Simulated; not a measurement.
A structure of fcc Au (1 1 1) on zinc-blende BN (1 1 1) (film strained to the substrate, started from cuts of the bulks and a machine-learned relaxation; slabs B28N28 and Au12, which can lie off the formulas) off equilibrium:

```yaml
crystal:
  lattice:
    - [5.12629, 0.00000, 0.00832]
    - [2.56314, 4.43950, 0.00147]
    - [-0.49215, 0.53915, 25.89679]
  atoms:
    - { symbol: B, position: [0.82286, 0.33818, 0.10922] }
    - { symbol: B, position: [0.28394, 0.34636, 0.11096] }
    - { symbol: B, position: [0.78399, 0.84632, 0.11098] }
    - { symbol: B, position: [0.32270, 0.83831, 0.10928] }
    - { symbol: B, position: [0.47638, 0.00555, 0.19222] }
    - { symbol: B, position: [0.98296, 0.99929, 0.18932] }
    - { symbol: B, position: [0.48292, 0.49930, 0.18930] }
    - { symbol: B, position: [0.97641, 0.50546, 0.19221] }
    - { symbol: B, position: [0.15940, 0.65993, 0.27088] }
    - { symbol: B, position: [0.65636, 0.65929, 0.27141] }
    - { symbol: B, position: [0.15644, 0.15923, 0.27150] }
    - { symbol: B, position: [0.65932, 0.16007, 0.27089] }
    - { symbol: B, position: [0.83603, 0.31694, 0.35199] }
    - { symbol: B, position: [0.33653, 0.31707, 0.35159] }
    - { symbol: B, position: [0.83648, 0.81735, 0.35129] }
    - { symbol: B, position: [0.33623, 0.81639, 0.35201] }
    - { symbol: B, position: [0.51631, 0.97393, 0.43198] }
    - { symbol: B, position: [0.01335, 0.97364, 0.43228] }
    - { symbol: B, position: [0.51577, 0.47137, 0.43285] }
    - { symbol: B, position: [0.01341, 0.47703, 0.43216] }
    - { symbol: B, position: [0.19770, 0.63181, 0.51403] }
    - { symbol: B, position: [0.68831, 0.63212, 0.51349] }
    - { symbol: B, position: [0.19129, 0.13582, 0.51066] }
    - { symbol: B, position: [0.69660, 0.12333, 0.51549] }
    - { symbol: B, position: [0.94908, 0.28844, 0.58824] }
    - { symbol: B, position: [0.27477, 0.28726, 0.58810] }
    - { symbol: B, position: [0.94691, 0.65015, 0.58954] }
    - { symbol: B, position: [0.31214, 0.92001, 0.58918] }
    - { symbol: N, position: [0.68053, 0.83438, 0.05366] }
    - { symbol: N, position: [0.42496, 0.84988, 0.05257] }
    - { symbol: N, position: [0.92684, 0.34978, 0.05260] }
    - { symbol: N, position: [0.17903, 0.33485, 0.05363] }
    - { symbol: N, position: [0.47863, 0.49875, 0.12689] }
    - { symbol: N, position: [0.96608, 0.51584, 0.13437] }
    - { symbol: N, position: [0.46620, 0.01573, 0.13436] }
    - { symbol: N, position: [0.97868, 0.99859, 0.12689] }
    - { symbol: N, position: [0.14561, 0.16652, 0.21175] }
    - { symbol: N, position: [0.65289, 0.16734, 0.21061] }
    - { symbol: N, position: [0.15299, 0.66719, 0.21059] }
    - { symbol: N, position: [0.64548, 0.66654, 0.21169] }
    - { symbol: N, position: [0.82802, 0.82389, 0.29103] }
    - { symbol: N, position: [0.32696, 0.82362, 0.29204] }
    - { symbol: N, position: [0.82683, 0.32402, 0.29204] }
    - { symbol: N, position: [0.32796, 0.32394, 0.29123] }
    - { symbol: N, position: [0.50609, 0.48018, 0.37250] }
    - { symbol: N, position: [0.00555, 0.48274, 0.37195] }
    - { symbol: N, position: [0.50673, 0.98113, 0.37174] }
    - { symbol: N, position: [0.00531, 0.98085, 0.37210] }
    - { symbol: N, position: [0.18389, 0.13991, 0.45132] }
    - { symbol: N, position: [0.68594, 0.13425, 0.45367] }
    - { symbol: N, position: [0.18551, 0.63900, 0.45334] }
    - { symbol: N, position: [0.68231, 0.63946, 0.45295] }
    - { symbol: N, position: [0.86695, 0.78575, 0.53472] }
    - { symbol: N, position: [0.35883, 0.80325, 0.53380] }
    - { symbol: N, position: [0.85916, 0.29520, 0.53124] }
    - { symbol: N, position: [0.36866, 0.29548, 0.53246] }
    - { symbol: Au, position: [0.37050, 0.27990, 0.66969] }
    - { symbol: Au, position: [0.00163, 0.93373, 0.64987] }
    - { symbol: Au, position: [0.65344, 0.63037, 0.65018] }
    - { symbol: Au, position: [0.35363, 0.94127, 0.75697] }
    - { symbol: Au, position: [0.01703, 0.61467, 0.75660] }
    - { symbol: Au, position: [0.70195, 0.27800, 0.75847] }
    - { symbol: Au, position: [0.35422, 0.60653, 0.84711] }
    - { symbol: Au, position: [0.02749, 0.26972, 0.84874] }
    - { symbol: Au, position: [0.69126, 0.93693, 0.84742] }
    - { symbol: Au, position: [0.36751, 0.26595, 0.93605] }
    - { symbol: Au, position: [0.02697, 0.92497, 0.93685] }
    - { symbol: Au, position: [0.69063, 0.59802, 0.93562] }
```

Computed with PBE (plane waves to 420 eV, PAW). Spin–orbit coupling is left out; the runs are not spin-polarised. Its k-point mesh 6×6×1, Fermi–Dirac width 0.05 eV.

### Question
What forces act on the atoms (eV/Å, in the order given), and what is the pressure?

### Answer
```json
[
 {"atom": "B1", "Fx": "-0.431", "Fy": "0.181", "Fz": "0.639"},
 {"atom": "B2", "Fx": "0.427", "Fy": "0.076", "Fz": "0.730"},
 {"atom": "B3", "Fx": "0.376", "Fy": "0.087", "Fz": "0.678"},
 {"atom": "B4", "Fx": "-0.380", "Fy": "0.172", "Fz": "0.557"},
 {"atom": "B5", "Fx": "0.111", "Fy": "-0.034", "Fz": "0.254"},
 {"atom": "B6", "Fx": "-0.027", "Fy": "0.049", "Fz": "0.290"},
 {"atom": "B7", "Fx": "-0.024", "Fy": "0.042", "Fz": "0.286"},
 {"atom": "B8", "Fx": "0.106", "Fy": "-0.034", "Fz": "0.273"},
 {"atom": "B9", "Fx": "0.034", "Fy": "0.014", "Fz": "0.163"},
 {"atom": "B10", "Fx": "-0.041", "Fy": "-0.013", "Fz": "0.175"},
 {"atom": "B11", "Fx": "-0.042", "Fy": "-0.008", "Fz": "0.172"},
 {"atom": "B12", "Fx": "0.037", "Fy": "0.018", "Fz": "0.164"},
 {"atom": "B13", "Fx": "-0.015", "Fy": "0.004", "Fz": "0.065"},
 {"atom": "B14", "Fx": "0.006", "Fy": "-0.004", "Fz": "0.074"},
 {"atom": "B15", "Fx": "-0.018", "Fy": "-0.010", "Fz": "0.074"},
 {"atom": "B16", "Fx": "0.002", "Fy": "0.006", "Fz": "0.071"},
 {"atom": "B17", "Fx": "-0.133", "Fy": "-0.004", "Fz": "0.111"},
 {"atom": "B18", "Fx": "0.126", "Fy": "-0.033", "Fz": "0.095"},
 {"atom": "B19", "Fx": "-0.025", "Fy": "0.125", "Fz": "0.129"},
 {"atom": "B20", "Fx": "0.035", "Fy": "-0.100", "Fz": "0.150"},
 {"atom": "B21", "Fx": "-0.195", "Fy": "-0.158", "Fz": "-0.718"},
 {"atom": "B22", "Fx": "0.202", "Fy": "-0.029", "Fz": "-0.637"},
 {"atom": "B23", "Fx": "0.170", "Fy": "-0.126", "Fz": "-0.989"},
 {"atom": "B24", "Fx": "-0.020", "Fy": "0.274", "Fz": "-0.462"},
 {"atom": "B25", "Fx": "-0.631", "Fy": "-0.076", "Fz": "0.338"},
 {"atom": "B26", "Fx": "0.677", "Fy": "-0.132", "Fz": "-0.002"},
 {"atom": "B27", "Fx": "-0.046", "Fy": "-0.260", "Fz": "1.385"},
 {"atom": "B28", "Fx": "0.012", "Fy": "0.432", "Fz": "1.394"},
 {"atom": "N29", "Fx": "-1.602", "Fy": "0.449", "Fz": "-0.456"},
 {"atom": "N30", "Fx": "1.361", "Fy": "-0.752", "Fz": "-0.543"},
 {"atom": "N31", "Fx": "0.712", "Fy": "-0.652", "Fz": "-0.752"},
 {"atom": "N32", "Fx": "-0.847", "Fy": "0.310", "Fz": "-0.539"},
 {"atom": "N33", "Fx": "0.244", "Fy": "0.346", "Fz": "-0.739"},
 {"atom": "N34", "Fx": "-0.135", "Fy": "-0.329", "Fz": "-0.444"},
 {"atom": "N35", "Fx": "-0.149", "Fy": "-0.262", "Fz": "-0.411"},
 {"atom": "N36", "Fx": "0.252", "Fy": "0.406", "Fz": "-0.700"},
 {"atom": "N37", "Fx": "0.282", "Fy": "0.132", "Fz": "-0.187"},
 {"atom": "N38", "Fx": "-0.297", "Fy": "-0.169", "Fz": "-0.085"},
 {"atom": "N39", "Fx": "-0.296", "Fy": "-0.169", "Fz": "-0.088"},
 {"atom": "N40", "Fx": "0.289", "Fy": "0.129", "Fz": "-0.174"},
 {"atom": "N41", "Fx": "-0.017", "Fy": "-0.002", "Fz": "-0.044"},
 {"atom": "N42", "Fx": "0.050", "Fy": "0.011", "Fz": "-0.127"},
 {"atom": "N43", "Fx": "0.045", "Fy": "0.020", "Fz": "-0.123"},
 {"atom": "N44", "Fx": "-0.015", "Fy": "0.001", "Fz": "-0.076"},
 {"atom": "N45", "Fx": "0.020", "Fy": "-0.010", "Fz": "-0.042"},
 {"atom": "N46", "Fx": "-0.023", "Fy": "0.000", "Fz": "-0.018"},
 {"atom": "N47", "Fx": "-0.006", "Fy": "-0.017", "Fz": "0.066"},
 {"atom": "N48", "Fx": "0.006", "Fy": "0.005", "Fz": "-0.001"},
 {"atom": "N49", "Fx": "-0.033", "Fy": "0.018", "Fz": "0.184"},
 {"atom": "N50", "Fx": "0.010", "Fy": "-0.040", "Fz": "-0.202"},
 {"atom": "N51", "Fx": "-0.019", "Fy": "0.064", "Fz": "-0.244"},
 {"atom": "N52", "Fx": "0.037", "Fy": "0.018", "Fz": "-0.123"},
 {"atom": "N53", "Fx": "0.058", "Fy": "-0.515", "Fz": "0.081"},
 {"atom": "N54", "Fx": "-0.003", "Fy": "0.567", "Fz": "0.010"},
 {"atom": "N55", "Fx": "0.147", "Fy": "-0.033", "Fz": "0.634"},
 {"atom": "N56", "Fx": "-0.669", "Fy": "0.077", "Fz": "-0.180"},
 {"atom": "Au57", "Fx": "0.398", "Fy": "0.024", "Fz": "0.736"},
 {"atom": "Au58", "Fx": "-0.075", "Fy": "-0.016", "Fz": "-0.238"},
 {"atom": "Au59", "Fx": "-0.072", "Fy": "-0.047", "Fz": "-0.246"},
 {"atom": "Au60", "Fx": "-0.010", "Fy": "-0.089", "Fz": "-0.474"},
 {"atom": "Au61", "Fx": "0.020", "Fy": "0.107", "Fz": "-0.480"},
 {"atom": "Au62", "Fx": "-0.050", "Fy": "-0.011", "Fz": "-0.436"},
 {"atom": "Au63", "Fx": "-0.006", "Fy": "0.000", "Fz": "-0.180"},
 {"atom": "Au64", "Fx": "0.046", "Fy": "-0.025", "Fz": "-0.213"},
 {"atom": "Au65", "Fx": "-0.016", "Fy": "0.012", "Fz": "-0.171"},
 {"atom": "Au66", "Fx": "-0.111", "Fy": "-0.015", "Fz": "0.609"},
 {"atom": "Au67", "Fx": "0.112", "Fy": "0.093", "Fz": "0.464"},
 {"atom": "Au68", "Fx": "0.070", "Fy": "-0.093", "Fz": "0.497"}
]
```

Pressure: 1.18 GPa.
